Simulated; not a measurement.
## A computed series for SrB6: response to strain

Base system: SrB₆ (space group Pm-3m, No. 221; a = 4.173 Å). Axes: x, y, z lie along the cube axes.

Strains are applied to the cell and any free atomic positions relax; under biaxial strain the out-of-plane vector relaxes too.

Level of theory: PBEsol, spin-orbit coupling left out.

Notes on the quantities. energy relative to the base: free energy F; pressure: mean of the normal stresses, compression positive.

```csv
case,volume per atom,energy relative to the base,pressure
base,10.38 Å³,0 meV/atom,0.0 GPa
"biaxial strain −2.11 %, plane normal [001], relaxed out of plane",9.96 Å³,+13 meV/atom,6.8 GPa
"biaxial strain +0.65 %, plane normal [110], relaxed out of plane",10.48 Å³,?,-1.4 GPa
"biaxial strain +0.91 %, plane normal [111], relaxed out of plane",10.49 Å³,+1.4 meV/atom,?
"biaxial strain +2.58 %, plane normal [111], relaxed out of plane",10.71 Å³,?,?
```

**Question.** What belongs in the blanks?

**Answer.** 
- biaxial strain +0.65 %, plane normal [110], relaxed out of plane, energy relative to the base: +0.9 meV/atom
- biaxial strain +0.91 %, plane normal [111], relaxed out of plane, pressure: -1.6 GPa
- biaxial strain +2.58 %, plane normal [111], relaxed out of plane, energy relative to the base: +11 meV/atom
- biaxial strain +2.58 %, plane normal [111], relaxed out of plane, pressure: -4.4 GPa

A case with no gap was solved on a k-mesh chosen for an insulator, which is coarse for it. No phonon test of stability was made. All final runs are without spin polarisation.
